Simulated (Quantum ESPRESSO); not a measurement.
How a calculation on a (100) slab of SnS2 (cut from a parent of space group no. 164; 6 atoms in the cell) responds to its settings

```
SnS2
1.0
    3.67321     0.00000     0.00000
    0.00000     6.22696     0.00000
    0.00000     0.00000    19.30340
Sn S
2 4
Cartesian
  2.75719   0.00000   9.12140
  0.92059   0.00000  12.30341
  2.75719   1.46116   6.99999
  0.92059   4.76580   8.06069
  0.92059   1.46116  10.18210
  2.75719   4.76580  11.24271
```

Base run A: PBE, PseudoDojo standard norm-conserving (PBE) pseudopotentials (Quantum ESPRESSO), self-consistent single point.

Its settings: ecutwfc = 75 Ry; occupations = smearing; smearing = cold; degauss = 0.0073499 Ry; potentials = {Sn: Sn.upf, S: S.upf}; K_POINTS = automatic 4 3 1 0 0 0; conv_thr = 1e-10 Ry; mixing_beta = 0.3.

The starting cell comes from a database of computed structures (which also holds hypothetical and non-ambient phases and stackings), without a prior relaxation at this level. The slab is cut from that crystal, and its faces are unrelaxed. Its lattice was rescaled in the plane by a random factor within 2.5 % of one. Spin polarisation is off, though cut faces can carry moments; the slab shows no gap. The two faces of this cut differ, and no dipole correction was used. In the base run, forces exceed 1 eV/Å. Without a gap this mesh is coarse (it stands for a supercell whose shortest in-plane vector is 15 Å).

ΔF is the free energy per atom less that of run A. 

```
run    smearing, degauss  ΔF (meV/atom)  largest force (eV/Å)  TS (meV/atom)
---  -------------------  -------------  --------------------  -------------
A     cold, 0.0073499 Ry           0.00                 1.100           -0.3
B    gauss, 0.0036749 Ry          -1.42                 1.063            2.0
C       gauss, 0.0147 Ry          -14.3                 1.193           24.4
D       fd, 0.0036749 Ry           -6.6                 1.132           11.3
E         fd, 0.02205 Ry         -125.9                 1.541          195.9
F       mp, 0.0036749 Ry          -0.38                 1.038            0.0
G         mp, 0.02205 Ry           -3.6                 1.152            6.8
H     cold, 0.0036749 Ry          -0.28                 1.057           -0.2
I        cold, 0.0147 Ry           0.09                 1.129           -0.3
```

Run I against A: The free energy stays essentially unchanged (within 1 meV/atom) and the largest force goes from 1.100 to 1.129 eV/Å.

Run C against A: The free energy goes down by 14.3 meV/atom and the largest force goes from 1.100 to 1.193 eV/Å.

Run H against A: The free energy is nearly the same (within 1 meV/atom) and the largest force goes from 1.100 to 1.057 eV/Å.
